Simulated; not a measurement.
We look at the formation energy of MoSi2 (P6₂22) from the elements. Reaction: 2 Si (diamond) + Mo (bcc) → MoSi2 (P6₂22). A negative value means that the right-hand side lies lower. The value is per atom of the solid.

MoSi2 (P6₂22), 9 atoms in the cell; this is a cell whose start was taken from, or built on, an entry of a structure database, and that this text hasn't matched to a measured one; spin state with PBE: run without spin, k-point mesh 12×12×6 on the run's own vectors.
```yaml
crystal:
  lattice:
    - [4.61331, 0.00000, 0.00000]
    - [-2.30665, 3.99524, 0.00000]
    - [0.00000, 0.00000, 6.60940]
  atoms:
    - { symbol: Si, position: [0.16398, 0.83602, 0.83333] }
    - { symbol: Si, position: [0.32796, 0.16398, 0.16667] }
    - { symbol: Si, position: [0.16398, 0.32796, 0.50000] }
    - { symbol: Si, position: [0.83602, 0.16398, 0.83333] }
    - { symbol: Si, position: [0.67204, 0.83602, 0.16667] }
    - { symbol: Si, position: [0.83602, 0.67204, 0.50000] }
    - { symbol: Mo, position: [0.50000, 0.00000, 0.50000] }
    - { symbol: Mo, position: [0.50000, 0.50000, 0.83333] }
    - { symbol: Mo, position: [0.00000, 0.50000, 0.16667] }
```

Si (diamond, Fd-3m), 2 atoms in the cell, k-point mesh 10×10×10 on the run's own vectors. Conventional cell: a = 5.470 Å, b = 5.470 Å, c = 5.470 Å, α = 90.00°, β = 90.00°, γ = 90.00°.

Mo (bcc, Im-3m), 1 atom in the cell; spin state with PBE: run without spin, k-point mesh 26×26×26 on the run's own vectors. Conventional cell: a = b = c = 3.1612 Å, α = β = γ = 90.00°.

Computed with an electronic-structure code (plane waves, PAW), its PAW set soft_1, cutoff 500 eV. The structures are at rest with PBE; other levels are single points on them. Neutral cells; Fermi-Dirac smearing of at most 0.10 eV in the solids, energies taken to zero width. The lattices are those relaxed with PBE, so at other levels the solids can be strained. A dispersion term (D3(BJ), or D4 for r2SCAN) was computed beside these levels and is taken off wherever the name lacks it. No zero-point or thermal terms. No structure search was made; lower ones may exist.

Predict the value from r2SCAN.

-0.44 eV/atom, for 2 Si (diamond) + Mo (bcc) → MoSi2 (P6₂22).

The program is an electronic-structure code.
